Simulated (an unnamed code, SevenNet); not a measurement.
# Cubic perovskite RbZnF₃: properties by level of theory

Reference values: lattice constant a 4.122 Å (measured, temperature not stated, no zero-point or thermal correction; as tabulated in Moreira and Dias (2007), arXiv:cond-mat/0703451).

| level (code) | lattice parameter a (Å) | bulk modulus B0 (GPa) |
|---|---|---|
| SevenNet-0 | 4.189 | 66.6 |
| LDA (unnamed code) | (withheld) | 94.9 |
| PBEsol (unnamed code) | (withheld) | (withheld) |
| HSE06 (unnamed code) | (withheld) | 75.4 |
| PBE0 (unnamed code) | (withheld) | 76.0 |

Question: What belongs in the gaps?

Answer: 
- LDA (unnamed code), lattice parameter a (Å): 4.027
- PBEsol (unnamed code), lattice parameter a (Å): 4.106
- PBEsol (unnamed code), bulk modulus B0 (GPa): 78.8
- HSE06 (unnamed code), lattice parameter a (Å): 4.139
- PBE0 (unnamed code), lattice parameter a (Å): 4.135

Machine-learned potentials (SevenNet-0) are trained on DFT data: a solid inside that data is no test of them.

The unnamed code's density-functional and Hartree–Fock values are scalar-relativistic unless marked +SOC, with PAW data made under PBE.

Computed values are for the static lattice.
